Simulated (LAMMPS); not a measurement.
An MD run on a melt made from Cu (fcc), 4000 atoms, at 750 K and 0 GPa, brought to that temperature within a few picoseconds.

Computed with classical MD, pair style eam/alloy, file AlCu.eam.alloy; code LAMMPS.

```yaml
state_found: melt frozen to a mostly solid-like structure, with slow or partial motion within 60 ps
density: 8.262 ± 0.009 g/cm³
volume_per_atom: 12.77 ± 0.01 Å³/atom
enthalpy_per_atom: -3.241 ± 0.002 eV/atom
first peak of g(r): 2.56 Å, height 3.9
coordination_number: 12.3 (counted to 3.26 Å)
most common Cu-Cu-Cu angle: at the 3° bin centred on 58.5°, after smoothing over three bins (mean of all 97°)
mean frequency of the vibrational (phonon) density of states: 4.4 THz
cost: about 12 core-minutes (a rough figure)
```

Potential: file AlCu.eam.alloy of the LAMMPS distribution; its header cites Cai and Ye, Phys Rev B, 54, 8398-8410 (1996).

Caution: the melt froze during the run, and nearly all atoms ended up in solid-like surroundings. The enthalpy drifted during the constant-pressure average, so the density, volume and enthalpy are averages over that change and belong neither to the liquid nor to a finished crystal. The 60 ps at fixed volume that followed ran at about -2.0 GPa, not at 0 GPa.

States go by the mean squared displacement: a species diffuses where it passes 1.5 Å², still rises and gives D over 1e-6 cm²/s; a crystal has left its structure where atoms lie 0.35 Å off their sites on average or a cubic box changes its shape by 3 %, or the axial ratios of another lie 8 % off the starting cell's, which the potential's own relaxation can also do.

Errors shown are sampling errors alone.
